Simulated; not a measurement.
Start of a relaxation of bcc W (1 1 0) on cuprite (1 1 0) (film strained to the substrate, started from cuts of the bulks and a machine-learned relaxation; slabs O8Cu18 and W16, which can lie off the formulas), prepared with a machine-learned potential:

```xyz
42
Lattice="6.0792 0.0000 0.0183 0.0000 4.2986 0.0372 2.6051 1.2882 23.5132" Properties=species:S:1:pos:R:3 pbc="T T T"
O      2.4158     4.3004     2.6860
O      5.4545     2.2218     2.6678
Cu     0.8613     3.3126     2.6536
Cu     3.8851     3.1911     2.6475
Cu     5.9279     1.0745     1.0313
Cu     2.8662     1.1850     1.0319
O      5.4607     4.3418     5.6788
O      2.4213     2.2071     5.6045
Cu     3.9377     3.2787     5.6533
Cu     0.8994     3.2722     5.6425
Cu     2.4225     1.1081     4.1144
Cu     5.4878     1.1315     4.1418
O      2.4018     4.3591     8.6616
O      5.4411     2.2261     8.6463
Cu     6.9274     3.3412     8.6340
Cu     3.9553     3.3403     8.6436
Cu     5.4513     1.1328     7.1453
Cu     2.4112     1.1146     7.1021
O      5.4782     4.1323    11.4980
O      2.4371     2.0396    11.7246
Cu     3.8929     3.1677    11.5450
Cu     7.0541     3.1547    11.5588
Cu     2.4283     0.9539    10.2497
Cu     5.4501     1.0192    10.0570
Cu     5.5397     0.4304    13.3970
Cu     2.4775     0.4729    13.3143
W      5.5251     2.5117    15.2817
W      7.0503     4.6633    15.5156
W      2.4854     2.5216    15.2881
W      3.9968     4.6632    15.5014
W      5.5172     4.6380    17.8409
W      7.0370     2.4884    17.6963
W      2.4785     4.6359    17.8367
W      4.0020     2.4892    17.6861
W      5.5114     2.4641    20.1004
W      7.0312     4.6119    20.2648
W      2.4714     2.4640    20.0912
W      3.9916     4.6120    20.2554
W      5.5181     4.5882    22.6748
W      7.0270     2.4449    22.4319
W      2.4781     4.5954    22.6655
W      3.9893     2.4445    22.4189
```

Calculation: PBE (plane waves to 420 eV, PAW). No spin–orbit coupling; the runs are not spin-polarised. Its k-point mesh 4×6×1, Fermi–Dirac width 0.05 eV.

Held fixed: cell quantities a, b, gamma; free forces relaxed under 0.04 eV/Å.

Question: What does it relax into, and how much energy is released?

Answer: The energy falls by 2.084 eV, and the end has space group P1.

```xyz
42
Lattice="6.0789 -0.0007 0.0625 -0.0004 4.2978 0.0941 2.7777 1.6049 22.8424" Properties=species:S:1:pos:R:3 pbc="T T T"
O      2.7808     4.1683     2.6262
O      5.5683     2.4058     2.6260
Cu     1.1368     3.2875     2.4853
Cu     4.1770     3.3138     1.3346
Cu     5.8553     1.1336     1.1796
Cu     2.4936     1.2159     1.1482
O      5.6889     4.2888     5.5302
O      2.6492     2.1103     5.4756
Cu     4.1686     3.1983     5.5734
Cu     1.1300     3.1998     5.4550
Cu     2.7168     0.9225     4.0369
Cu     5.6338     1.2571     4.0613
O      2.6078     4.1995     8.5679
O      5.6488     2.0210     8.5549
Cu     7.1683     3.1087     8.6055
Cu     4.1291     3.1120     8.4948
Cu     5.6736     1.0059     6.9959
Cu     2.6254     1.0043     6.9736
O      5.4601     3.9356    11.4760
O      2.6737     2.1749    11.3980
Cu     4.0319     3.0409    12.7278
Cu     7.1051     3.0517    11.5777
Cu     2.6440     1.1033     9.9045
Cu     5.5575     0.7634     9.9332
Cu     5.7136     0.9270    12.8245
Cu     2.3509     0.8469    12.7891
W      5.5574     2.9944    14.8909
W      7.0430     5.1565    15.1486
W      2.4547     3.0266    14.8580
W      4.0057     5.1601    14.9389
W      5.4917     5.1079    17.3176
W      7.0208     2.9550    17.3241
W      2.4695     5.1011    17.2865
W      3.9814     2.9576    17.1783
W      5.4863     2.9082    19.5880
W      6.9968     5.0511    19.7285
W      2.4298     2.9011    19.5560
W      3.9586     5.0553    19.5813
W      5.4230     4.9845    22.0156
W      6.9748     2.8540    21.9687
W      2.4453     5.0198    21.9849
W      3.9368     2.8589    21.7575
```
